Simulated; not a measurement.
The reference is CsPbCl3 in the cubic perovskite structure (space group Pm-3m, No. 221; a = 5.7357 Å). Axes: x, y, z lie along the cube axes.

Level of theory: PBE, no spin-orbit coupling, earlier PAW set.

Before the change:

Band gap: 2.22 eV

Perturbation: biaxial strain −1.09 %, plane normal [111], relaxed out of plane (Cartesian); in-plane vectors clamped, the third vector and the atoms free.

Problem. What does the calculation give for the band gap after the change?

Solution. The band gap drops by 0.06 eV (2.22 eV → 2.16 eV).

Problem. Estimate the effect on the energy relative to the base.

Solution. The energy rises by 0.7 meV/atom.

With Pb present, leaving out spin-orbit coupling can change the band edges. Stability against distortions was not tested. Many cubic perovskites are stable only at high temperature; tilts and polar distortions were not tested. This is not the structure that CsPbCl3 has at room temperature and ambient pressure.
